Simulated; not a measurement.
## A computed series for MoS2: response to strain

The parent structure is MoS$_{2}$ in the 3R-MoS2 type structure (space group R3m, No. 160; layered, stacked along the Cartesian z axis).

```
CELL_PARAMETERS angstrom
      1.57661     0.91026     5.99789
     -1.57661     0.91026     5.99789
      0.00000    -1.82051     5.99789
ATOMIC_POSITIONS crystal
  Mo 0.00002 0.00002 0.00002
  S  0.75353 0.75353 0.75353
  S  0.57975 0.57975 0.57975
```

Cartesian axes are those of the cell as printed.

Strains are applied to the cell and any free atomic positions relax; under biaxial strain the out-of-plane vector relaxes too; under stress the whole cell relaxes.

Levels (PAW, earlier PAW set): PBE-D3(BJ) (420 eV, without spin-orbit coupling); PBEsol-D3(BJ) (420 eV, without spin-orbit coupling).

The base cell above is that of PBE-D3(BJ); each level relaxes its own structures.

```csv
case,"smallest direct gap, PBE-D3(BJ)","smallest direct gap, PBEsol-D3(BJ)"
"biaxial strain −4.68 %, plane normal [001], relaxed out of plane",1.89 eV,[?]
"biaxial strain −3.39 %, plane normal [001], relaxed out of plane",2.03 eV,1.87 eV
"biaxial strain −3.27 %, plane normal [001], relaxed out of plane",2.04 eV,[?]
isotropic strain −4.11 %,1.89 eV,[?]
isotropic strain +4.45 %,1.34 eV,[?]
uniaxial strain ε_xx = +1.05 %,1.70 eV,1.81 eV
uniaxial strain ε_yy = +5.69 %,1.45 eV,[?]
uniaxial strain ε_zz = −0.23 %,1.76 eV,1.87 eV
uniaxial strain ε_zz = −0.20 %,1.76 eV,1.87 eV
uniaxial strain ε_zz = +5.87 %,1.78 eV,1.90 eV
"strain tensor (xx, yy, zz, yz, xz, xy) = (+0.14, −0.29, +0.18, +0.16, −0.78, +1.50) %",1.76 eV,1.86 eV
"uniaxial stress, 3 GPa tension along x",1.69 eV,1.80 eV
```

Some entries are withheld; estimate them.


- biaxial strain −4.68 %, plane normal [001], relaxed out of plane, smallest direct gap, PBEsol-D3(BJ): 1.72 eV
- biaxial strain −3.27 %, plane normal [001], relaxed out of plane, smallest direct gap, PBEsol-D3(BJ): 1.88 eV
- isotropic strain −4.11 %, smallest direct gap, PBEsol-D3(BJ): 1.75 eV
- isotropic strain +4.45 %, smallest direct gap, PBEsol-D3(BJ): 1.42 eV
- uniaxial strain ε_yy = +5.69 %, smallest direct gap, PBEsol-D3(BJ): 1.51 eV

The two levels differ by at most about 0.17 eV. They disagree on the order of uniaxial strain ε_xx = +1.05 % and biaxial strain −4.68 %, plane normal [001], relaxed out of plane and of 13 more pairs.

Stability under load was not tested beyond the relaxation.
